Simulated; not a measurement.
## Response to strain in Ni2P

The parent structure is Ni2P (space group P-62m, No. 189; non-magnetic).

```xyz
9
Lattice="5.8048 0.0000 0.0000 -2.9024 5.0271 0.0000 0.0000 0.0000 3.3184" Properties=species:S:1:pos:R:3 pbc="T T T"
Ni     3.4848     0.0000     1.6592
Ni     1.1600     2.0092     1.6592
Ni    -1.7424     3.0179     1.6592
Ni     2.1495     3.7230     0.0000
Ni    -0.7529     1.3040     0.0000
Ni     1.5058     0.0000     0.0000
P      0.0000     3.3514     0.0000
P      2.9024     1.6757     0.0000
P      0.0000     0.0000     1.6592
```

Cartesian axes are those of the cell as printed.

Strains are applied to the cell and any free atomic positions relax.

Level of theory: DFT with PBEsol, PAW potentials and a 420 eV plane-wave cutoff, without spin-orbit coupling.

Candidates:
(a) tensor shear ε_yz = −3.66 %
(b) tensor shear ε_yz = −2.23 %
(c) uniaxial strain ε_zz = −5.10 %

Notes on the quantities. energy relative to the base: free energy F.

### Question
Order them by energy relative to the base, highest first.

### Answer
(c) uniaxial strain ε_zz = −5.10 % (+25 meV/atom), (a) tensor shear ε_yz = −3.66 % (+8.6 meV/atom), (b) tensor shear ε_yz = −2.23 % (+3.0 meV/atom)

Without a gap, meshes like the base's 9×9×14 leave anisotropic stresses uncertain by several tenths of a GPa, and small strain energies with them. Stability against distortions was not tested. Starting moments died away, wholly or in part, for the base; another magnetic solution may exist. All final runs are without spin polarisation. An odd electron count without spin: Ni2P.
